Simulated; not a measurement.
Thermal properties of zinc blende AlAs at 300 K from quasi-harmonic lattice dynamics (plane waves, PAW), with LDA at several pressures and on two phonon meshes. The first row is the reference, at zero pressure. Dynamical quadrupoles are not included, which affects long acoustic waves in this non-centrosymmetric crystal.

```json
[
 {"run": "LDA", "q mesh / k mesh": "5×5×5 / 10×10×10", "V (Å³/atom)": "22.43", "α_L (10⁻⁶/K)": "4.1", "bulk modulus B_T (GPa)": "72.7", "γ": "0.55", "C_P (J/mol/K)": "44.1"},
 {"run": "LDA, coarser phonon mesh (3×3×3)", "q mesh / k mesh": "3×3×3 / 9×9×9", "V (Å³/atom)": "22.42", "α_L (10⁻⁶/K)": "3.8", "bulk modulus B_T (GPa)": "72.6", "γ": "0.50", "C_P (J/mol/K)": "44.1"},
 {"run": "LDA, pressure 15 GPa", "q mesh / k mesh": "5×5×5 / 10×10×10", "V (Å³/atom)": "19.26", "α_L (10⁻⁶/K)": "?", "bulk modulus B_T (GPa)": "?", "γ": "-0.48", "C_P (J/mol/K)": "42.0"},
 {"run": "LDA, pressure 5 GPa", "q mesh / k mesh": "5×5×5 / 10×10×10", "V (Å³/atom)": "21.11", "α_L (10⁻⁶/K)": "1.9", "bulk modulus B_T (GPa)": "92.7", "γ": "0.31", "C_P (J/mol/K)": "43.3"}
]
```

### Question
What belongs in the gaps?

### Answer

- LDA, pressure 15 GPa, α_L (10⁻⁶/K): -2.3
- LDA, pressure 15 GPa, bulk modulus B_T (GPa): 125

Whether this phase is the stable one at each condition was not tested.

The program is a code for electronic structure.
